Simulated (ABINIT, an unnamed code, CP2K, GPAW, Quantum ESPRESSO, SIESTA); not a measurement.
## One structure in several programs: HgS (F-43m, 2 atoms in the cell)

Self-consistent single point.

```
HgS
1.0
    0.00000     2.92363     2.92363
    2.92363     0.00000     2.92363
    2.92363     2.92363     0.00000
Hg S
1 1
Direct
  0.00000   0.00000   0.00000
  0.25000   0.25000   0.25000
```

Shared settings, as the unnamed code writes them: kpoints.mp_grid.grid = 13 13 13; scf.occupations.method = fermi_dirac; scf.occupations.width = 0.05 eV. Potentials and cutoffs stand in the table.

```
code                                                                                                                                 model  pressure (GPa)       cutoff
----------------  ------------------------------------------------------------------------------------------------------------------------  --------------  -----------
GPAW                                                                         LDA (Perdew-Wang 92), GPAW PAW datasets LDA (gpaw-data 1.0.1)           -0.74       600 eV
unnamed                                                                                        LDA (PW92), default PAW files made with PBE           -1.20      default
Quantum ESPRESSO                                                                       LDA (PZ), GBRV 1.5 ultrasoft (LDA) pseudopotentials           -0.87        40 Ry
SIESTA            LDA PW92, numerical atomic orbitals TZP, PseudoDojo LDA standard norm-conserving potentials (rewritten from UPF to PSML)           -2.68  grid 350 Ry
CP2K                                                  LDA (Pade form), GPW, DZVP-MOLOPT-SR-GTH basis, GTH-PADE potentials (GTH_POTENTIALS)           -0.52  grid 500 Ry
ABINIT                                                     LDA (PW92), norm-conserving pseudopotentials (PseudoDojo nc-sr-04 LDA standard)           -1.38        30 Ha
```

No clean gap comes from GPAW, the unnamed code, Quantum ESPRESSO, SIESTA, CP2K and ABINIT: levels at the Fermi energy touch, overlap or are partly filled at this smearing.

On the unnamed code's run: spin-orbit coupling is off.

The spread over the programs that give each value: pressure within 2.16 GPa.

SIESTA and CP2K use small atom-centred bases, whose incompleteness enters pressures, forces and empty levels differently from a plane-wave cutoff. The unnamed code's pressure is given at a fixed set of plane waves, as the other plane-wave codes print theirs. The same LDA comes in different parametrisations, which differ slightly. In the pressure, SIESTA (by 1.65) lies more than 1 GPa from the median of the plane-wave programs.

The starting cell comes from a database of computed structures (which also holds hypothetical and non-ambient phases and stackings), without a prior relaxation at this level. Its lattice was rescaled by a random factor within 2.5 % of one.

Left out of this page: Elk (not drawn, or without a comparable value).

Keys are those of the unnamed code.
